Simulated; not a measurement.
We look at the reaction energy. Reaction: AlC16 (C2/m) → 10 C (graphite) + AlC6 (P6/mmm). Negative: the products are lower in energy.

C (graphite, P6₃/mmc), 4 atoms in the cell, k-point mesh 18×18×6 on the run's own vectors. Conventional cell: a = 2.465 Å, b = 2.465 Å, c = 6.742 Å, α = 90.00°, β = 90.00°, γ = 120.00°.

AlC6 (P6/mmm), 7 atoms in the cell; this is a structure built by hand that this text hasn't matched to a measured one, k-point mesh 10×10×10 on the run's own vectors.
```
CELL_PARAMETERS angstrom
      5.79500     0.00000     0.00000
      0.00000     3.69997     2.13618
      0.00000    -3.69997     2.13618
ATOMIC_POSITIONS crystal
  C  0.00000 0.00262 0.00262
  C  0.00000 0.66914 0.00261
  C  0.00000 0.33567 0.66914
  C  0.00000 0.00261 0.66914
  C  0.00000 0.66914 0.33567
  C  0.00000 0.33566 0.33566
  Al 0.50000 0.66937 0.66937
```

AlC16 (C2/m), 17 atoms in the cell; this is a structure built by hand that this text hasn't matched to a measured one, k-point mesh 8×8×5 on the run's own vectors.
```
AlC16
1.0
   -4.31150     2.48950    -0.00965
   -4.31150    -2.48950    -0.00965
   -1.42200     0.00000     6.76848
C Al
16 1
Cartesian
  0.00279   0.00000  -0.02857
 -1.42212   0.00000  -0.02656
 -8.62750   0.00000   3.40144
 -1.42953   0.00000   3.40839
 -2.13454  -1.23394  -0.03617
 -3.58419  -1.23383  -0.04256
 -6.45315   1.25578   3.40616
 -3.59125  -1.23390   3.40922
 -2.13454   1.23394  -0.03617
 -3.58419   1.23383  -0.04256
 -6.45315  -1.25578   3.40616
 -3.59125   1.23390   3.40922
 -4.29618   0.00000  -0.03534
 -5.72117   0.00000  -0.04808
 -4.30364   0.00000   3.39955
 -5.72864   0.00000   3.40148
 -7.17384   0.00000   1.67688
```

Plane-wave PAW calculations with the program, its default PAW set, cutoff 420 eV, 500 eV for r2SCAN. The structures are at rest with PBE+D3(BJ); other levels are single points on them. Neutral cells; Fermi-Dirac smearing of at most 0.05 eV in the solids, energies taken to zero width. The lattices are those relaxed with PBE+D3(BJ), so at other levels the solids can be strained, which adds to the spread. Larger cells are relaxed on a coarser mesh till forces fall under 0.03 eV/Å, which some starts already meet. A dispersion term (D3(BJ), or D4 for r2SCAN) was computed beside these levels and is taken off wherever the name lacks it. Static lattices, no vibrational contributions. Cells are local rest points, mostly with their start's symmetry. In AlC6 the carbon sheets rest 5.8 Å apart with Al midway, so the value belongs to this widely opened cell. No starting magnetic moments were set, and a magnetic state of the widely spaced Al atoms wasn't tested.

Task: Predict the value from PBE.

Result: -1.73 eV, for AlC16 (C2/m) → 10 C (graphite) + AlC6 (P6/mmm).

Task: List the value at the remaining levels and say how far they part.

Result: 
| Method | value (eV) | less PBE |
|---|---|---|
| r2SCAN | -1.55 | 0.18 |
| r2SCAN+D4 | -1.69 | 0.04 |

The levels shown span 0.18 eV, from PBE (-1.73) to r2SCAN (-1.55).
